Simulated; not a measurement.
Start of a relaxation of Al-slab on HfN(111), Hf-ended-slab (a run towards one local minimum of the spacing) (the planes next to the gap being Hf below and Al above; layers strained to one cell):

```yaml
crystal:
  lattice:
    - [5.49537, 0.00000, 0.00000]
    - [-2.74769, 4.75913, 0.00000]
    - [0.00000, 0.00000, 35.29100]
  atoms:
    - { symbol: Hf, position: [0.33333, 0.33333, 0.25502] }
    - { symbol: Hf, position: [0.66667, 0.00000, 0.25502] }
    - { symbol: Hf, position: [0.00000, 0.66667, 0.25502] }
    - { symbol: N, position: [0.33333, 0.00000, 0.29200] }
    - { symbol: N, position: [0.66667, 0.66667, 0.29200] }
    - { symbol: N, position: [0.00000, 0.33333, 0.29200] }
    - { symbol: Hf, position: [0.00000, 0.00000, 0.32897] }
    - { symbol: Hf, position: [0.33333, 0.66667, 0.32897] }
    - { symbol: Hf, position: [0.66667, 0.33333, 0.32897] }
    - { symbol: N, position: [0.33333, 0.33333, 0.36594] }
    - { symbol: N, position: [0.66667, 0.00000, 0.36594] }
    - { symbol: N, position: [0.00000, 0.66667, 0.36594] }
    - { symbol: Hf, position: [0.33333, 0.00000, 0.40291] }
    - { symbol: Hf, position: [0.66667, 0.66667, 0.40291] }
    - { symbol: Hf, position: [0.00000, 0.33333, 0.40291] }
    - { symbol: N, position: [0.00000, 0.00000, 0.43989] }
    - { symbol: N, position: [0.33333, 0.66667, 0.43989] }
    - { symbol: N, position: [0.66667, 0.33333, 0.43989] }
    - { symbol: Hf, position: [0.33333, 0.33333, 0.47686] }
    - { symbol: Hf, position: [0.66667, 0.00000, 0.47686] }
    - { symbol: Hf, position: [0.00000, 0.66667, 0.47686] }
    - { symbol: Al, position: [0.16667, 0.33333, 0.54767] }
    - { symbol: Al, position: [0.16667, 0.83333, 0.54767] }
    - { symbol: Al, position: [0.66667, 0.33333, 0.54767] }
    - { symbol: Al, position: [0.66667, 0.83333, 0.54767] }
    - { symbol: Al, position: [0.33333, 0.66667, 0.61344] }
    - { symbol: Al, position: [0.33333, 0.16667, 0.61344] }
    - { symbol: Al, position: [0.83333, 0.66667, 0.61344] }
    - { symbol: Al, position: [0.83333, 0.16667, 0.61344] }
    - { symbol: Al, position: [0.50000, 0.50000, 0.67921] }
    - { symbol: Al, position: [0.50000, 0.00000, 0.67921] }
    - { symbol: Al, position: [0.00000, 0.50000, 0.67921] }
    - { symbol: Al, position: [0.00000, 0.00000, 0.67921] }
    - { symbol: Al, position: [0.16667, 0.33333, 0.74497] }
    - { symbol: Al, position: [0.16667, 0.83333, 0.74497] }
    - { symbol: Al, position: [0.66667, 0.33333, 0.74497] }
    - { symbol: Al, position: [0.66667, 0.83333, 0.74497] }
```

Calculation: PBE+D3(BJ) (plane waves to 420 eV, PAW). Scalar-relativistic, without spin–orbit coupling. Its k-point mesh 7×7×1, Fermi–Dirac width 0.05 eV. A dipole correction is on.

Held fixed: the whole cell; x and y of atoms 30, 31, 32, 33, 34, 35, 36, 37 are held; free forces relaxed under 0.02 eV/Å.

**Question.** What does it relax into, and how much energy is released?

**Answer.** The energy falls by 0.595 eV, and the end has space group P3, which the start had and the run cannot lower; the largest move of an atom within the cell is 0.163 Å (Al23).

```yaml
crystal:
  lattice:
    - [5.49537, 0.00000, 0.00000]
    - [-2.74769, 4.75913, 0.00000]
    - [0.00000, 0.00000, 35.29100]
  atoms:
    - { symbol: Hf, position: [0.33322, 0.33334, 0.25450] }
    - { symbol: Hf, position: [0.66666, 0.99989, 0.25450] }
    - { symbol: Hf, position: [0.00011, 0.66678, 0.25450] }
    - { symbol: N, position: [0.33340, 0.00007, 0.29132] }
    - { symbol: N, position: [0.66667, 0.66660, 0.29132] }
    - { symbol: N, position: [0.99993, 0.33333, 0.29132] }
    - { symbol: Hf, position: [0.00000, 0.00000, 0.32680] }
    - { symbol: Hf, position: [0.33333, 0.66667, 0.32678] }
    - { symbol: Hf, position: [0.66667, 0.33333, 0.32683] }
    - { symbol: N, position: [0.33387, 0.33339, 0.36532] }
    - { symbol: N, position: [0.66661, 0.00048, 0.36532] }
    - { symbol: N, position: [0.99952, 0.66613, 0.36532] }
    - { symbol: Hf, position: [0.33231, 0.99899, 0.40364] }
    - { symbol: Hf, position: [0.66668, 0.66769, 0.40364] }
    - { symbol: Hf, position: [0.00101, 0.33332, 0.40364] }
    - { symbol: N, position: [0.00000, 0.00000, 0.43936] }
    - { symbol: N, position: [0.33333, 0.66667, 0.43943] }
    - { symbol: N, position: [0.66667, 0.33333, 0.43813] }
    - { symbol: Hf, position: [0.34023, 0.33321, 0.47616] }
    - { symbol: Hf, position: [0.66679, 0.00702, 0.47616] }
    - { symbol: Hf, position: [0.99298, 0.65977, 0.47616] }
    - { symbol: Al, position: [0.13855, 0.33582, 0.54723] }
    - { symbol: Al, position: [0.19727, 0.86145, 0.54723] }
    - { symbol: Al, position: [0.66667, 0.33333, 0.54353] }
    - { symbol: Al, position: [0.66418, 0.80273, 0.54723] }
    - { symbol: Al, position: [0.33333, 0.66667, 0.61300] }
    - { symbol: Al, position: [0.33436, 0.16598, 0.61310] }
    - { symbol: Al, position: [0.83162, 0.66564, 0.61310] }
    - { symbol: Al, position: [0.83402, 0.16838, 0.61310] }
    - { symbol: Al, position: [0.50000, 0.50000, 0.68062] }
    - { symbol: Al, position: [0.50000, 0.00000, 0.68062] }
    - { symbol: Al, position: [0.00000, 0.50000, 0.68062] }
    - { symbol: Al, position: [0.00000, 0.00000, 0.68050] }
    - { symbol: Al, position: [0.16667, 0.33333, 0.74910] }
    - { symbol: Al, position: [0.16667, 0.83333, 0.74910] }
    - { symbol: Al, position: [0.66667, 0.33333, 0.74855] }
    - { symbol: Al, position: [0.66667, 0.83333, 0.74910] }
```
